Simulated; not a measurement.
**rock-salt TaC (0 0 1) on zinc-blende CuI (0 0 1) (film strained to the substrate, started from cuts of the bulks and a machine-learned relaxation; slabs Cu6I5 and C12Ta12, which can lie off the formulas)**

A periodic stack without vacuum, rock-salt TaC (0 0 1) on zinc-blende CuI (0 0 1) (film strained to the substrate, started from cuts of the bulks and a machine-learned relaxation; slabs Cu6I5 and C12Ta12, which can lie off the formulas): substrate slab Cu6I5, film C12Ta12, surface cells [[1, 0], [1, 1]] and [[0, -1], [2, 1]], film strained by -3.9 and -3.9 %, outermost planes Cu/Cu and CTa/CTa as cut, which need not be the usual terminations and can put a slab off its formula.

The start was prepared with a machine-learned potential, and the result is one local minimum, with the in-plane cell held and forces under 0.04 eV/Å; the film can end far from its bulk form.

Method: PBE (plane waves to 420 eV, PAW). Scalar-relativistic, without spin–orbit coupling; the runs are not spin-polarised; PBE gaps are too small against experiment. Its k-point mesh 7×7×1, Fermi–Dirac width 0.05 eV.

- interface area = 18.5 Å²
- period = 30.84 Å
- heights between the nearest atoms of the two slabs at the two interfaces = 1.93 and 1.93 Å
- Cu–Ta contacts across the interfaces within 1.22 times the sum of covalent radii = 8, mean 3.09 Å
- C–Cu contacts across the interfaces within 1.22 times the sum of covalent radii = 2, mean 1.93 Å
- hole barrier (PBE) = 1.03 eV
- electron barrier (PBE) = 0.07 eV

```yaml
crystal:
  lattice:
    - [4.29898, -0.00023, 0.04809]
    - [-0.00022, 4.29898, 0.04779]
    - [-0.36803, 1.77973, 30.85973]
  atoms:
    - { symbol: Cu, position: [0.87637, 0.15163, 0.13191] }
    - { symbol: Cu, position: [0.37893, 0.70336, 0.03096] }
    - { symbol: Cu, position: [0.87592, 0.05282, 0.32898] }
    - { symbol: Cu, position: [0.37621, 0.60224, 0.23043] }
    - { symbol: Cu, position: [0.87438, 0.95111, 0.52844] }
    - { symbol: Cu, position: [0.37570, 0.50347, 0.42749] }
    - { symbol: I, position: [0.87751, 0.67623, 0.08257] }
    - { symbol: I, position: [0.87634, 0.57727, 0.27970] }
    - { symbol: I, position: [0.37677, 0.12651, 0.18115] }
    - { symbol: I, position: [0.87575, 0.47783, 0.47684] }
    - { symbol: I, position: [0.37623, 0.02765, 0.37826] }
    - { symbol: C, position: [0.87392, 0.38347, 0.66852] }
    - { symbol: C, position: [0.37394, 0.88341, 0.66861] }
    - { symbol: C, position: [0.37355, 0.42010, 0.59406] }
    - { symbol: C, position: [0.87348, 0.92164, 0.59110] }
    - { symbol: C, position: [0.87486, 0.31122, 0.81497] }
    - { symbol: C, position: [0.37487, 0.81093, 0.81556] }
    - { symbol: C, position: [0.37440, 0.34604, 0.74429] }
    - { symbol: C, position: [0.87440, 0.84630, 0.74377] }
    - { symbol: C, position: [0.87583, 0.23709, 0.96519] }
    - { symbol: C, position: [0.37572, 0.73560, 0.96831] }
    - { symbol: C, position: [0.37531, 0.27386, 0.89076] }
    - { symbol: C, position: [0.87528, 0.77391, 0.89067] }
    - { symbol: Ta, position: [0.37394, 0.38224, 0.67103] }
    - { symbol: Ta, position: [0.87393, 0.88216, 0.67118] }
    - { symbol: Ta, position: [0.87357, 0.41705, 0.60026] }
    - { symbol: Ta, position: [0.37359, 0.91703, 0.60033] }
    - { symbol: Ta, position: [0.37489, 0.30991, 0.81763] }
    - { symbol: Ta, position: [0.87489, 0.80980, 0.81787] }
    - { symbol: Ta, position: [0.87439, 0.34750, 0.74132] }
    - { symbol: Ta, position: [0.37439, 0.84729, 0.74174] }
    - { symbol: Ta, position: [0.37575, 0.24013, 0.95902] }
    - { symbol: Ta, position: [0.87579, 0.74018, 0.95898] }
    - { symbol: Ta, position: [0.87528, 0.27503, 0.88841] }
    - { symbol: Ta, position: [0.37527, 0.77526, 0.88796] }
```
